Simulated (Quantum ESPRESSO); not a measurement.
## Several settings converged on a (110) slab of W (cut from a parent of space group no. 229; 3 atoms in the cell)

```
CELL_PARAMETERS angstrom
      2.72296     0.00000     0.00000
     -3.63061     2.56723     0.00000
      0.00000     0.00000    18.44660
ATOMIC_POSITIONS crystal
  W  0.00000 0.00000 0.37947
  W  0.00000 0.50000 0.50000
  W  0.00000 0.00000 0.62053
```

Base method: PBE, SSSP 1.1.2 efficiency (PBE) pseudopotentials (plane waves; Quantum ESPRESSO).

Base settings: ecutwfc = 40 Ry; ecutrho = 320 Ry; occupations = smearing; smearing = fermi-dirac; degauss = 0.0073499 Ry; potentials = {W: W_pbe_v1.2.uspp.F.UPF}; K_POINTS = automatic 9 9 1 0 0 0; conv_thr = 1e-11 Ry; mixing_beta = 0.3.

The count of work is k-points × plane waves × bands × iterations; it is no time. Core times come from one kind of shared machine, to one figure; runs under 30 s give none.

**The k-point mesh**

Only quantities that move along the ladder and can be compared are tabulated.

| K_POINTS | free energy less the last step's (meV/atom) | largest difference of a force vector from the last step's (eV/Å) | count of work / last |
|---|---|---|---|
| automatic 4 4 1 0 0 0 | 15.65 | 0.572 | 0.032 |
| automatic 6 6 1 0 0 0 | -11.13 | 0.137 | 0.065 |
| automatic 8 8 1 0 0 0 | -1.56 | 0.013 | 0.098 |
| automatic 9 9 1 0 0 0 | -2.72 | 0.011 | 0.13 |
| automatic 24 24 1 0 0 0 | 0.00 | 0.000 | 1.0 |

Coarsest K_POINTS that holds the free energy within 5 meV/atom: not settled: the last two steps still differ by 2.7 meV/atom, over half the tolerance, so the ladder does not show it.

Coarsest K_POINTS that holds the forces within 0.02 eV/Å: not settled: the last two steps still differ by 0.011 eV/Å, over half the tolerance, so the ladder does not show it.

**The depth of the slab**

On a (110) slab of W (cut from a parent of space group no. 229; 1 atoms in the cell), and deeper slabs.

Surface energy = (E_slab − N e_bulk)/2A, with e_bulk from the bulk crystal on its finest mesh (680 k-points); errors per atom of slab and bulk, whose meshes differ, grow with N. The bulk cell stands at 8.9 GPa at this level, so the slab is strained in the plane.

The mesh stays at the base's, so the ladder's end is converged at best in this setting alone.

Only quantities that move along the ladder and can be compared are tabulated.

| atoms | unrelaxed surface energy (J/m²) | count of work / last | core time / last (rough) |
|---|---|---|---|
| 1 | 3.601 | 0.057 | 0.07 |
| 3 | 3.256 | 0.24 | 0.2 |
| 4 | 3.158 | 0.35 | 0.4 |
| 7 | 3.140 | 1.0 | 1 |

Smallest size that holds the unrelaxed surface energy within 0.1 J/m² of the last step, with all finer ones: 4, at 0.35 of the last step's count of work and about 0.4 of the last step's time; the step before is off by 0.12 J/m².

On the base run: the starting cell has typed, rounded lattice constants, without a prior relaxation at this level. The slab is cut from that crystal, and its faces are unrelaxed. Its lattice was rescaled by up to half a per cent. Spin polarisation is off.
